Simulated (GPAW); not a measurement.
GPAW run on SiSe2 (P1, 6 atoms in the cell): self-consistent single point.

Method: PBE, GPAW PAW datasets PBE (gpaw-data 1.0.1) (plane waves; GPAW).

The change in words: atoms moved at random. Reference geometry:
```
SiSe2
1.0
   -3.35598     4.74878     2.95081
    3.35598    -4.74878     2.95081
    3.35598     4.74878    -2.95081
Si Se
2 4
Cartesian
  0.00000   0.00000   4.42622
  0.00000   0.00000   1.47541
  1.27037  -1.20011   2.95081
  2.08561   5.94889   0.00000
  1.27037   1.20011   0.00000
  2.08561   3.54867   2.95081
```

Reference input (self-consistent single point, DFT PBE, plane waves, GPAW PAW datasets PBE (gpaw-data 1.0.1)): mode = pw; ecut = 600 eV; xc = PBE; kpts = 3 3 3; mesh shift (steps) = 0 0 0; occupations.name = fermi-dirac; occupations.width = 0 eV; nbands = -6; convergence.density = 1e-05 e/electron; convergence.energy = 1e-05 eV/electron; convergence.bands = -4; symmetry.symmorphic = false. This run's input differs from it in these lines:

```diff
@@ -8,8 +8,8 @@
                     [3.355977, 4.748780, -2.950811]],
-              positions=[[-0.000000, 0.000000, 4.426216],
-                         [0.000000, 0.000000, 1.475405],
-                         [1.270372, -1.200112, 2.950811],
-                         [2.085605, 5.948892, 0.000000],
-                         [1.270372, 1.200112, -0.000000],
-                         [2.085605, 3.548668, 2.950811]],
+              positions=[[0.036258, 0.035787, 4.445125],
+                         [0.012531, -0.023459, 1.480499],
+                         [1.313855, -1.232959, 2.980865],
+                         [2.034514, 5.928681, -0.022432],
+                         [1.286870, 1.235519, 0.009041],
+                         [2.027923, 3.553987, 2.910143]],
               pbc=True)
```

Output (repeated stretches shortened):

```
     iter     time        total  log10-change:
                         energy   eigst   dens
iter:   1 --:--:--   -27.605414   +0.05
iter:   2 --:--:--   -27.620467   -1.38  -0.97
iter:   3 --:--:--   -27.402871   -1.88  -0.99
iter:   4 --:--:--   -27.400834   -2.05  -1.22
iter:   5 --:--:--   -27.386107   -2.54  -1.62
iter:   6 --:--:--   -27.385644   -3.59  -2.04
iter:   7 --:--:--   -27.376625   -3.08  -2.06
iter:   8 --:--:--   -27.375864   -4.18  -2.57
iter:   9 --:--:--   -27.375766   -5.08  -2.78
iter:  10 --:--:--   -27.375785c  -4.84  -2.87
iter:  11 --:--:--   -27.375724c  -5.34  -3.07
iter:  12 --:--:--   -27.375722c  -6.28  -3.47
iter:  13 --:--:--   -27.375716c  -6.46  -3.51
iter:  14 --:--:--   -27.375715c  -7.08  -3.71
iter:  15 --:--:--   -27.375714c  -7.02  -3.76
iter:  16 --:--:--   -27.375714c  -7.75c -3.84
iter:  17 --:--:--   -27.375715c  -7.24  -3.86
iter:  18 --:--:--   -27.375715c  -7.94c -3.98
iter:  19 --:--:--   -27.375715c  -7.51c -4.08
iter:  20 --:--:--   -27.375715c  -8.51c -4.29
iter:  21 --:--:--   -27.375714c  -7.89c -4.34
iter:  22 --:--:--   -27.375714c  -8.87c -4.77
iter:  23 --:--:--   -27.375714c  -8.93c -4.81
iter:  24 --:--:--   -27.375714c  -9.01c -4.94
iter:  25 --:--:--   -27.375714c  -9.87c -5.51c
Converged after 25 iterations.

Dipole moment: (-1.200065, -1.277172, 0.773156) |e|*Ang

Energy contributions relative to reference atoms: (reference = -280186.817023)

Kinetic:        +37.522344
Potential:      -36.741866
External:        +0.000000
XC:             -28.066315
Entropy (-ST):   +0.000000
Local:           -0.089877
SIC:             +0.000000
--------------------------
Free energy:    -27.375714
Extrapolated:   -27.375714

Showing only first 2 kpts
 Kpt  Band  Eigenvalues  Occupancy
  0    14      1.42772    2.00000
  0    15      1.56328    2.00000
  0    16      4.76585    0.00000
  0    17      5.02341    0.00000

  1    14      1.23783    2.00000
  1    15      1.80442    2.00000
  1    16      4.76616    0.00000
  1    17      5.50844    0.00000

Fermi level: 3.00543

Gap: 2.082 eV
Transition (v -> c):
   [... lines left out ...]
Direct gap: 2.196 eV
   [... lines left out ...]
  0 Si   -0.48066   -0.31095   -0.39673
  1 Si   -0.21298   -0.17180   -0.02860
  2 Se   -0.20950    0.30342   -0.15376
  3 Se    0.32190   -0.15727    0.14457
  4 Se    0.12703    0.02654    0.20576
  5 Se    0.45355    0.30995    0.22876

Stress tensor:
     0.004287    -0.001180     0.002169
    -0.001180     0.000866    -0.001750
     0.002169    -0.001750    -0.000902
Stress (GPa, Voigt): [ 0.6868  0.1387 -0.1444 -0.2804  0.3476 -0.1891]
```

The run converged in 25 iterations. GPAW prints stress with tension positive. Against the reference run the free energy rises by 4.6 meV/atom, the pressure goes from 1.52 to -0.23 GPa, the largest force goes from 0.325 to 0.697 eV/Å and the gap on the mesh goes from 2.240 to 2.082 eV.

The starting cell comes from a database of computed structures (which also holds hypothetical and non-ambient phases and stackings), without a prior relaxation at this level. Its lattice was rescaled by a random factor within 2.5 % of one. For this run, on top of that: atoms moved at random.

Cost on one core of a shared machine: roughly 90 s.
